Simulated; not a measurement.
Start from La₂O₃ (space group P-3m1, No. 164; a = 3.9403 Å, c = 6.1880 Å).

(Cell as relaxed with PBE.)

Levels (PAW): PBE (420 eV, no spin-orbit coupling); PBEsol (420 eV, spin-orbit coupling left out).

Each level relaxes its own structure.

| base | PBE | PBEsol |
|---|---|---|
| volume per atom | 16.64 Å³ | 15.96 Å³ |
| lattice parameter a | 3.940 Å | 3.906 Å |
| band gap | 3.83 eV | 3.77 eV |

One thing is altered: F takes the place of O on all its sites; the structure is relaxed again.

| quantity | PBE | PBEsol |
|---|---|---|
| shortest interatomic distance | 2.540 Å | ? |
| band gap | zero | ? |
| c/a ratio | 1.836 | ? |

What does PBEsol give?


- shortest interatomic distance, PBEsol: 2.497 Å
- band gap, PBEsol: zero
- c/a ratio, PBEsol: 1.833

PBE's shortest interatomic distance lies 0.043 Å above PBEsol's (1.7 %); PBE's c/a ratio lies 0.0025 above PBEsol's; the two agree on the band gap. Neither level is exact; PBEsol is the comparison here, not a measurement.

The magnetic state is the one reached from the starting moments; the real material's order can differ, and small cells can't hold many antiferromagnetic ones. No phonon test of stability was made. As relaxed here, La2F3 is a hypothetical phase, not in the database extracts checked. Spin-polarised in the final run: PBE La2F3; the other runs are not. An odd electron count without spin: La2F3.
